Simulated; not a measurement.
Run on CsP3Zr2O12 (P1, 36 atoms in the cell): relaxation of the atoms.

Method: PBEsol, default PAW files made with PBE (plane waves).

Input as run:

Input:
```yaml
# CsZr2(PO4)3
crystal:
  lattice:
    - [4.28790000, 2.47562000, 8.30203300]
    - [-4.28790000, 2.47562000, 8.30203300]
    - [0.00000000, -4.95124000, 8.30203300]
  atoms:
    - { symbol: Cs, position: [-0.01934600, 0.00604400, 0.01333200] }
    - { symbol: Cs, position: [0.50579800, 0.48613400, 0.50302800] }
    - { symbol: P, position: [0.99129600, 0.52626200, 0.23681800] }
    - { symbol: P, position: [0.24244500, 0.94458700, 0.55848900] }
    - { symbol: P, position: [0.52152700, 0.25268700, 0.97054700] }
    - { symbol: P, position: [0.03129300, 0.46709100, 0.76260500] }
    - { symbol: P, position: [0.75584500, 0.02858100, 0.45839800] }
    - { symbol: P, position: [0.45119500, 0.76017600, 0.04803100] }
    - { symbol: Zr, position: [0.13887100, 0.17048600, 0.15296900] }
    - { symbol: Zr, position: [0.34672800, 0.33675600, 0.34394400] }
    - { symbol: Zr, position: [0.85232000, 0.85534700, 0.83134400] }
    - { symbol: Zr, position: [0.65817500, 0.65653600, 0.66009300] }
    - { symbol: O, position: [0.36223300, 0.22877900, 0.99477700] }
    - { symbol: O, position: [1.00891000, 0.35934000, 0.24116000] }
    - { symbol: O, position: [0.24374800, 0.99665000, 0.36141800] }
    - { symbol: O, position: [0.50353500, 0.25541500, 0.13982500] }
    - { symbol: O, position: [0.26235900, 0.13740100, 0.50706200] }
    - { symbol: O, position: [0.13209800, 0.50363200, 0.25678400] }
    - { symbol: O, position: [0.65202400, 0.76025000, -0.00665700] }
    - { symbol: O, position: [0.01557600, 0.62041300, 0.76971400] }
    - { symbol: O, position: [0.75939500, 0.02893400, 0.61162400] }
    - { symbol: O, position: [0.49473600, 0.73370200, 0.85966500] }
    - { symbol: O, position: [0.73882300, 0.86069400, 0.50642500] }
    - { symbol: O, position: [0.89912700, 0.47576600, 0.73319900] }
    - { symbol: O, position: [0.58032200, 0.42824400, 0.77702100] }
    - { symbol: O, position: [0.79114900, 0.56073900, 0.43623000] }
    - { symbol: O, position: [0.42431300, 0.81314900, 0.56484300] }
    - { symbol: O, position: [0.68339600, 0.08532000, 0.93782600] }
    - { symbol: O, position: [0.06024500, 0.94283700, 0.70503300] }
    - { symbol: O, position: [0.92778000, 0.70675900, 0.07178400] }
    - { symbol: O, position: [0.41960900, 0.57010700, 0.21375500] }
    - { symbol: O, position: [0.21698800, 0.42755000, 0.56179400] }
    - { symbol: O, position: [0.58817600, 0.19231800, 0.42397100] }
    - { symbol: O, position: [0.27566000, 0.92994400, 0.07804500] }
    - { symbol: O, position: [0.92091000, 0.06886700, 0.30144900] }
    - { symbol: O, position: [0.06273400, 0.32250200, 0.91365100] }
basis:
  ecutwfc: 420.0
kpoints:
  mp_grid: { grid: [2, 2, 2] }
hamiltonian:
  xc: pbesol
  pseudopotentials: { kind: paw }
scf:
  occupations: { method: gaussian, width: 0.1 }
  convergence: { dr2_threshold: 1.0e-03 eV }
relax:
  f_tol: 0.03
output:
  forces: true
  eigenvalues: true
  stress: true
```

Output (repeated stretches shortened):

```
   [... SCF lines of the steps left out ...]
relax step   1: F+E_penalty+E_count = -45614.75967946 eV  Δ(F+E_penalty+E_count) = +0.000e0 eV  max|allowed force component| = 1.658e1 eV/Å  Δτ_max = 0.0000 Å  (6 SCF iters, accepted)
relax step   2: F+E_penalty+E_count = -45622.22840419 eV  Δ(F+E_penalty+E_count) = -7.469e0 eV  max|allowed force component| = 7.972e0 eV/Å  Δτ_max = 0.1950 Å  (6 SCF iters, accepted)
relax step   3: F+E_penalty+E_count = -45625.41141950 eV  Δ(F+E_penalty+E_count) = -3.183e0 eV  max|allowed force component| = 1.909e0 eV/Å  Δτ_max = 0.1988 Å  (6 SCF iters, accepted)
   [... lines left out ...]
relax step   5: F+E_penalty+E_count = -45626.30756520 eV  Δ(F+E_penalty+E_count) = -6.436e-2 eV  max|allowed force component| = 1.210e-1 eV/Å  Δτ_max = 0.0814 Å  (4 SCF iters, accepted)
relax step   6: F+E_penalty+E_count = -45626.31181790 eV  Δ(F+E_penalty+E_count) = -4.253e-3 eV  max|allowed force component| = 7.942e-2 eV/Å  Δτ_max = 0.0358 Å  (4 SCF iters, accepted)
relax step   7: F+E_penalty+E_count = -45626.31344404 eV  Δ(F+E_penalty+E_count) = -1.626e-3 eV  max|allowed force component| = 1.423e-2 eV/Å  Δτ_max = 0.0153 Å  (3 SCF iters, accepted)
Stability not checked: this state was not tested for a lower state beside it, because too few of the mixer's solves of this state at the end of the SCF gave a …
Free energy (F): -45626.313444 eV
Internal energy: -45626.313444 eV  (E = F + TS)
E sigma→0 (E₀):  -45626.313444 eV
Fermi energy:    6.571285 eV
--- Forces (eV/Å), atoms counted from 1 ---
  atom   1  Cs     0.00209834     0.00006185     0.00101963
  atom   2  Cs    -0.00193453    -0.00233927     0.00187822
  atom   3  P      0.00469277     0.00031621    -0.00060614
  atom   4  P     -0.00196418     0.00155293    -0.00010043
  atom   5  P     -0.00129621    -0.00360537     0.00385197
   [... 27 lines left out ...]
  atom  33  O     -0.00392701    -0.00068977    -0.00332037
   [... lines left out ...]
    - { symbol: O, position: [0.5744278299746365, 0.19326198010552362, 0.4225112453758113] }
    - { symbol: O, position: [0.3074470874193259, 0.9262297312935013, 0.07660628392252505] }
    - { symbol: O, position: [0.9261064429870798, 0.07677522866749414, 0.3071346293386177] }
    - { symbol: O, position: [0.07691116804389764, 0.3073841526284494, 0.9259760648038644] }
```

The run converged.  The full log also holds: “iter 5 did not close the SCF: its close was put off for the readings that it lacked (scf_convergence_deferred on its scf_iter line)”.

Summary of the result:
Free energy E − TS (on the zero of these files): -45626.3134 eV
Top of the valence band (on the code's own zero): 4.21 eV
Gap on the k-point mesh: 4.73 eV
Pressure: 1.99 GPa
Largest force (vector length): 0.014 eV/Å
Relaxation steps: 7

The starting cell comes from a database of published, mostly measured structures (it also holds non-ambient and calculated ones), without a prior relaxation at this level. Its atoms were displaced at random from the sites of space group no. 167. For this run, on top of that: atoms moved at random. The program's pressure includes its estimate of the finite-basis (Pulay) stress. Without the estimate this run gives 1.40 GPa.

Cost on one core of a shared machine: roughly 6 min.
